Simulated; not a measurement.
## Several settings converged on a (001) slab of Ti2N (cut from a parent of space group no. 141; 12 atoms in the cell)

```yaml
crystal:
  lattice:
    - [4.14984, 0.00000, 0.00000]
    - [0.00000, 4.14984, 0.00000]
    - [0.00000, 0.00000, 20.98359]
  atoms:
    - { symbol: Ti, position: [0.00000, 0.50000, 0.43940] }
    - { symbol: Ti, position: [0.00000, 0.00000, 0.33359] }
    - { symbol: Ti, position: [0.50000, 0.50000, 0.34898] }
    - { symbol: Ti, position: [0.00000, 0.50000, 0.66641] }
    - { symbol: N, position: [0.00000, 0.50000, 0.34129] }
    - { symbol: N, position: [0.00000, 0.00000, 0.65872] }
    - { symbol: Ti, position: [0.50000, 0.00000, 0.65103] }
    - { symbol: Ti, position: [0.50000, 0.50000, 0.54522] }
    - { symbol: Ti, position: [0.00000, 0.00000, 0.56059] }
    - { symbol: Ti, position: [0.50000, 0.00000, 0.45479] }
    - { symbol: N, position: [0.50000, 0.00000, 0.55291] }
    - { symbol: N, position: [0.50000, 0.50000, 0.44710] }
```

Base method: LDA (PW92), default PAW files made with PBE (plane waves).

Base settings: basis.ecutwfc = 420 eV; kpoints.mp_grid.grid = 4 4 1; hamiltonian.xc = lda; hamiltonian.pseudopotentials = {kind: paw} (the program's default PAW files); scf.occupations.method = fermi_dirac; scf.occupations.width = 0.1 eV.

The count of work is k-points × plane waves × bands × iterations; it is no time. Core times come from one kind of shared machine, to one figure; runs under 30 s give none.

**The vacuum**

The mesh stays at the base's, so the ladder's end is converged at best in this setting alone.

Only quantities that move along the ladder and can be compared are tabulated.

```csv
vacuum between outermost atoms (Å),free energy less the last step's (meV/atom),largest difference of a force vector from the last step's (eV/Å),count of work / last
3.0,-161.76,1.420,0.27
4.0,-48.06,0.636,0.26
5.0,-13.16,0.253,0.32
6.0,-2.85,0.082,0.35
7.0,-0.35,0.017,0.38
8.0,0.07,0.005,0.41
10.0,0.01,0.001,0.46
12.0,-0.02,0.000,0.52
14.0,0.01,0.000,0.57
17.0,-0.02,0.000,0.65
20.0,-0.01,0.000,0.73
25.0,-0.01,0.000,0.86
30.0,0.00,0.000,1.0
```

Smallest vacuum between outermost atoms (Å) that holds the free energy within 5 meV/atom of the last step, with all finer ones: 6.0, at 0.35 of the last step's count of work; the step before is off by 13 meV/atom.

Smallest vacuum between outermost atoms (Å) that holds the forces within 0.01 eV/Å of the last step, with all finer ones: 8.0, at 0.41 of the last step's count of work; the step before is off by 0.017 eV/Å.

**The k-point mesh**

Only quantities that move along the ladder and can be compared are tabulated.

```csv
kpoints.mp_grid.grid,free energy less the last step's (meV/atom),largest difference of a force vector from the last step's (eV/Å),count of work / last,core time / last (rough)
2 2 1,22.96,0.834,0.037,–
3 3 1,-10.97,0.181,0.033,–
4 4 1,1.91,0.046,0.074,–
5 5 1,0.54,0.036,0.074,–
6 6 1,-0.56,0.011,0.13,0.3
7 7 1,-0.02,0.009,0.13,0.2
8 8 1,0.05,0.003,0.21,0.4
9 9 1,0.03,0.002,0.21,0.3
11 11 1,-0.01,0.001,0.30,0.4
13 13 1,0.00,0.000,0.40,0.7
15 15 1,0.00,0.000,0.53,0.9
17 17 1,0.00,0.000,0.67,1
20 20 1,0.00,0.000,1.0,1
```

Coarsest kpoints.mp_grid.grid that holds the free energy within 5 meV/atom of the last step, with all finer ones: 4 4 1, at 0.074 of the last step's count of work; the step before is off by 11 meV/atom.

Coarsest kpoints.mp_grid.grid that holds the forces within 0.005 eV/Å of the last step, with all finer ones: 8 8 1, at 0.21 of the last step's count of work and about 0.4 of the last step's time; the step before is off by 0.009 eV/Å.

**The plane-wave cutoff**

The mesh stays at the base's, so the ladder's end is converged at best in this setting alone.

Only quantities that move along the ladder and can be compared are tabulated.

| basis.ecutwfc | free energy less the last step's (meV/atom) | largest difference of a force vector from the last step's (eV/Å) | count of work / last |
|---|---|---|---|
| 210 eV | 3476.98 | 0.494 | 0.14 |
| 250 eV | 1120.37 | 0.415 | 0.18 |
| 295 eV | 273.21 | 0.035 | 0.21 |
| 355 eV | 30.07 | 0.010 | 0.28 |
| 420 eV | 3.12 | 0.000 | 0.35 |
| 505 eV | 0.59 | 0.000 | 0.47 |
| 630 eV | 0.23 | 0.000 | 0.65 |
| 840 eV | 0.00 | 0.000 | 1.0 |

Coarsest basis.ecutwfc that holds the forces within 0.005 eV/Å of the last step, with all finer ones: 420 eV, at 0.35 of the last step's count of work; the step before is off by 0.010 eV/Å.

Coarsest basis.ecutwfc that holds the free energy within 2 meV/atom of the last step, with all finer ones: 505 eV; the step before is off by 3.1 meV/atom.

On the base run: the starting cell comes from a database of computed structures (which also holds hypothetical and non-ambient phases and stackings), without a prior relaxation at this level. The slab is cut from that crystal, and its faces are unrelaxed. Its lattice was rescaled by up to half a per cent. Spin polarisation is off, so a magnetic state, if there is one, cannot be reached. In the base run, forces exceed 1 eV/Å. Without a gap this mesh is coarse (it stands for a supercell whose shortest in-plane vector is 17 Å).

Keys are those of the program.
